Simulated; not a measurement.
1T (CdI2-type) MgCl2 was calculated with PBEsol (PAW).

Settings: plane-wave cutoff 500 eV, 12×12×8 k mesh (along the axes of the cell as run), gaussian smearing 0.02 eV, scalar-relativistic PAW data made under PBE.

Cell (relaxed at this level):

```cif
data_Cl2Mg
_chemical_formula_sum 'Mg1 Cl2'
_space_group_name_H-M_alt 'P-3m1'
_space_group_IT_number 164
_space_group_name_Hall '-P 3 2"'
_cell_length_a 3.62008
_cell_length_b 3.62008
_cell_length_c 6.35385
_cell_angle_alpha 90.000
_cell_angle_beta 90.000
_cell_angle_gamma 120.000
loop_
_atom_site_label
_atom_site_type_symbol
_atom_site_symmetry_multiplicity
_atom_site_Wyckoff_symbol
_atom_site_fract_x
_atom_site_fract_y
_atom_site_fract_z
_atom_site_occupancy
Mg1 Mg 1 a 0.00000 0.00000 0.00000 1
Cl1 Cl 2 d 0.33333 0.66667 0.21575 1
```

**Question.** What does this level give for the band gap?

**Answer.** 
* **band gap**: 5.64 eV (on the SCF k mesh)

Note: the cell comes from a level without a dispersion term, which matters for the spacing of layers, chains or molecules; the volume lies 6 % above that of the published cell; the cell has widely spaced layers and the level no dispersion term, so their spacing and the moduli can rest on weak binding.

The computed numbers hold no vibrational or temperature effects.

It cost around 2.2 core-minutes (rough) of CPU time.

The program is a quantum-chemistry and plane-wave code.
